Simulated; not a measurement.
Start of a relaxation of (K,Na)(Nb,Ta)O3 alloy cell KNa3Nb2Ta2O12 (perovskite start), prepared with a machine-learned potential:

```
CELL_PARAMETERS angstrom
      4.05086     4.03572     0.00718
     -4.02853     4.01345    -0.00226
      0.00949     0.00495     8.00092
ATOMIC_POSITIONS crystal
  Na 0.04495 0.99464 0.01468
  K  0.00934 0.00244 0.50326
  Na 0.54561 0.50118 0.01375
  Na 0.54481 0.49881 0.51118
  Ta 0.51515 0.00279 0.25398
  Nb 0.51989 0.00321 0.75755
  Ta 0.01626 0.50145 0.25493
  Nb 0.02162 0.50332 0.75838
  O  0.48210 0.00228 0.00132
  O  0.49364 0.00821 0.49747
  O  0.98399 0.50871 0.00174
  O  0.98146 0.50139 0.49780
  O  0.24972 0.74875 0.24719
  O  0.23630 0.75820 0.74989
  O  0.73595 0.26265 0.24416
  O  0.73345 0.26035 0.75266
  O  0.23774 0.24799 0.24365
  O  0.23708 0.25262 0.75340
  O  0.74958 0.76018 0.24522
  O  0.73425 0.75038 0.74988
```

Method: PBE (plane waves to 420 eV, PAW). Spin–orbit coupling is left out; the runs are not spin-polarised. Its k-point mesh 4×4×3, Fermi–Dirac width 0.01 eV.

Held fixed: nothing of the cell; free forces relaxed under 0.03 eV/Å.

Question: What does it relax into, and how much energy is released?

Answer: The energy falls by 0.104 eV, and the end has space group P1.

```
CELL_PARAMETERS angstrom
      3.99028     4.03067     0.00138
     -3.97115     4.01130     0.00145
      0.00005     0.00295     7.90456
ATOMIC_POSITIONS crystal
  Na 0.02430 0.00108 0.00464
  K  0.01081 0.00055 0.50222
  Na 0.53535 0.52474 0.00418
  Na 0.53450 0.51616 0.50454
  Ta 0.51201 0.00981 0.25095
  Nb 0.52339 0.01038 0.75647
  Ta 0.01506 0.50618 0.25250
  Nb 0.02773 0.50280 0.75358
  O  0.47349 0.96391 0.00182
  O  0.50152 0.03628 0.50194
  O  0.00385 0.54013 0.00154
  O  0.97090 0.47880 0.50228
  O  0.26331 0.73021 0.27356
  O  0.27210 0.71809 0.72838
  O  0.73007 0.26423 0.22640
  O  0.71640 0.27505 0.77695
  O  0.22623 0.23252 0.23746
  O  0.21392 0.22277 0.76758
  O  0.75506 0.76200 0.25685
  O  0.76287 0.77385 0.74823
```
